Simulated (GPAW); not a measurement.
A self-consistent single point of KBr (Fm-3m, 2 atoms in the cell) with GPAW.

Level of theory: PBEsol, GPAW PAW datasets PBEsol (made by gpaw-setup) (plane waves; GPAW).

```yaml
crystal:
  lattice:
    - [0.00000, 3.30000, 3.30000]
    - [3.30000, 0.00000, 3.30000]
    - [3.30000, 3.30000, 0.00000]
  atoms:
    - { symbol: K, position: [0.00000, 0.00000, 0.00000] }
    - { symbol: Br, position: [0.50000, 0.50000, 0.50000] }
```

Reference input (self-consistent single point, DFT PBE, plane waves, GPAW PAW datasets PBE (gpaw-data 1.0.1)): mode = pw; ecut = 550 eV; xc = PBE; kpts = 6 6 6; mesh shift (steps) = 0 0 0; occupations.name = fermi-dirac; occupations.width = 0.05 eV; nbands = -6; convergence.bands = -4; symmetry.symmorphic = false; symmetry.tolerance = 0.0005; maxiter = 120. This run's input differs from it in these lines:

```diff
@@ -13,3 +13,3 @@
 calc = GPAW(mode=PW(550),
-            xc='PBE',
+            xc='PBEsol',
             kpts={'size': (6, 6, 6), 'gamma': True},
```

Its files differ too (potentials: GPAW PAW datasets PBEsol (made by gpaw-setup)).

Output, abridged:

```
     iter     time        total  log10-change:
                         energy   eigst   dens
iter:   1 --:--:--    -6.739625   +1.11
iter:   2 --:--:--    -6.723203   +0.18  -1.37
iter:   3 --:--:--    -6.615074   -0.64  -1.40
iter:   4 --:--:--    -6.616515   -1.30  -1.64
iter:   5 --:--:--    -6.627352   -1.93  -1.66
iter:   6 --:--:--    -6.623192   -2.27  -2.22
iter:   7 --:--:--    -6.623075c  -3.01  -2.56
iter:   8 --:--:--    -6.623100c  -3.61  -2.79
iter:   9 --:--:--    -6.623182c  -3.68  -3.14
iter:  10 --:--:--    -6.623058c  -4.44  -3.11
iter:  11 --:--:--    -6.623059c  -5.23  -4.30c
iter:  12 --:--:--    -6.623059c  -5.64  -4.33c
iter:  13 --:--:--    -6.623059c  -6.13  -4.38c
iter:  14 --:--:--    -6.623059c  -6.58  -4.50c
iter:  15 --:--:--    -6.623059c  -6.63  -4.56c
iter:  16 --:--:--    -6.623059c  -7.24  -4.44c
iter:  17 --:--:--    -6.623059c  -7.87c -5.23c
Converged after 17 iterations.

Dipole moment: (-0.000000, -0.000000, -0.000000) |e|*Ang

Energy contributions relative to reference atoms: (reference = -87215.782123)

Kinetic:         +3.494435
Potential:       -3.015385
External:        +0.000000
XC:              -6.402766
Entropy (-ST):   +0.000000
Local:           -0.699343
SIC:             +0.000000
--------------------------
Free energy:     -6.623059
Extrapolated:    -6.623059

Showing only first 2 kpts
 Kpt  Band  Eigenvalues  Occupancy
  0     6     -0.28709    2.00000
  0     7     -0.28709    2.00000
  0     8      4.00072    0.00000
  0     9      7.24257    0.00000

  1     6     -0.37558    2.00000
  1     7     -0.37558    2.00000
  1     8      4.80737    0.00000
  1     9      6.60005    0.00000

Fermi level: 1.42110

Gap: 4.288 eV
Transition (v -> c):
  (s=0, k=0, n=7, [0.00, 0.00, 0.00]) -> (s=0, k=0, n=8, [0.00, 0.00, 0.00])
No difference between direct/indirect transitions
Energy (eV): -6.623059

Forces in eV/Ang:
  0 K     0.00000   -0.00000    0.00000
  1 Br    0.00000    0.00000   -0.00000

Stress tensor:
     0.002346     0.000000     0.000000
     0.000000     0.002346     0.000000
     0.000000     0.000000     0.002346
Stress (GPa, Voigt): [0.3759 0.3759 0.3759 0.     0.     0.    ]
```

The run converged in 17 iterations. GPAW prints stress with tension positive. Against the reference run the pressure goes from 0.67 to -0.38 GPa and the gap on the mesh goes from 4.442 to 4.288 eV.

The starting cell has typed, rounded lattice constants, without a prior relaxation at this level.
